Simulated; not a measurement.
## HCl on the (0001) surface of alpha quartz (every outer O closed by H; a constructed slab, bottom: O), one in a cell of 22 Å², started at the site 'top H'

Host crystal: alpha quartz, with a band gap (PBE, scalar-relativistic without spin-orbit coupling).

All values below come from PBE with D3(BJ) dispersion (plane waves to 420 eV, PAW).

Slab: 23 atoms, 9.4 Å thick at the start with caps and adatoms under the adsorbate (thin: gaps and levels are the slab's own); k 5x5x1, smearing 0.01 eV, dipole-corrected; 10 atoms held, the rest relaxed; no symmetry held; no spin, no spin-orbit, no U. At the end no host atom lies within bonding distance. In D3-corrected PBE it is, or lies within 0.03 eV of, the lowest of the starts that converged.

- adsorption energy against HCl(g): -0.44 eV
- gap of the slab on its k-mesh: 5.21 eV
- highest filled level below the top vacuum level: 8.36 eV
- change of the step from the bottom to the top vacuum level, against the clean slab: 0.83 eV
- energy released by relaxation: 0.70 eV
- height of the binding atom over the mean of the host atoms within 0.3 Å of the top one: 2.999 bohr
- nearest host atoms of the binding atom: H at 2.06 Å, O at 2.94 Å, O at 3.05 Å
- largest move of a host atom: 0.84 Å
- caution: the clean host was not checked against rearrangement in a larger or rattled cell
- note: in the relaxation the adsorbate left its starting site by 0.8 Å
- cost: very roughly 12 core-minutes

A negative adsorption energy means that the adsorbate is more stable on the surface than in its reference.
